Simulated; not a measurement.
Abridged output:

```
Relaxation: its limit of steps is 50 (relax.max_steps)
Pseudopotential: Hf, paw, valence charge 26
Pseudopotential: O, paw, valence charge 6
Crystal: 3 atoms, lattice volume = 34.484 Å³
Basis set: ecut = 420 eV, 661 PW (Γ), exchange–correlation on 50×50×50 points (8 copies of the dense FFT grid, shifted against one another)
Bands: 23, of which v1, the nominal top of the filled ones, is band 19 counted from 1 (18 counted from 0)
Symmetry: 16 space group operations
k-points: 126 of 1331
Functional: x = pbe(κ = 0.804, μ = 0.2195149727645171), c = pbe(β = 0.06672455060314922)
SCF iter   1: F=—  HF=-16862.634155 eV  |F-HF|=—  |Δ(HF+E_count)|=         —  Δρ=8.43e-2  dr2=1.75e0  ethr=3.10e-3  ⟨swp⟩=4.6  Hψ=10699  notcnv=0
SCF iter   2: F=—  HF=-16862.166275 eV  |F-HF|=—  |Δ(HF+E_count)|=   4.68e-1  Δρ=2.83e-2  dr2=1.42e-1  ethr=3.10e-3  ⟨swp⟩=2.2  Hψ=6835  notcnv=0
SCF 1 converged in 9 iterations: F = -16862.166880 eV  dr2 = 1.73e-11
relax step   1: F+E_penalty+E_count = -16862.16687975 eV  Δ(F+E_penalty+E_count) = +0.000e0 eV  max|allowed force component| = 1.388e-17 eV/Å  Δτ_max = 0.0000 Å  (9 SCF iters, accepted)
SCF converged after 9 iterations
Free energy (F): -16862.166880 eV
Internal energy: -16862.166880 eV  (E = F + TS)
E sigma→0 (E₀):  -16862.166880 eV
Fermi energy:    15.606462 eV
--- Forces (eV/Å), atoms counted from 1 ---
  atom   1  Hf    -0.00000000     0.00000000     0.00000000
  atom   2  O      0.00000000     0.00000000     0.00000000
  atom   3  O     -0.00000000    -0.00000000    -0.00000000
--- Stress (GPa, compression-positive) ---
       -3.244279      -0.000000      -0.000000
       -0.000000     -20.582891      -0.000000
       -0.000000      -0.000000      -3.244279
  P = ⅓ Tr σ = -9.0238 GPa (-90.238 kbar)
--- Relaxed structure (1 steps of the walk, 1 accepted, 0 SCFs on fresh bases) ---
  atoms:
    - { symbol: Hf, position: [0.0, 0.0, 0.0] }
    - { symbol: O, position: [0.24999999999999994, 0.25, 0.24999999999999992] }
    - { symbol: O, position: [0.7499999999999999, 0.7499999999999999, 0.7499999999999999] }
```

### Question
What was computed, and what are the main results?

### Answer
HfO2, 3 atoms in the cell, with PBE/PAW, no SOC, earlier PAW set. The last SCF converged to F = -16862.166880 eV, or -5620.7223 eV per atom, at a pressure of -9.02 GPa. The total energy compares only with runs of the same code, potentials and settings.

Spin-orbit coupling, missing from the scalar runs, can matter with Hf. The cells carry an imposed strain or load. Stability against distortions was not tested. The cell was made from HfO₂ in the fluorite structure (space group Fm-3m, No. 225) by this change: uniaxial strain ε_yy = +4.10 %. This is not the structure that HfO2 has at room temperature and ambient pressure.

Keys are those of the program.
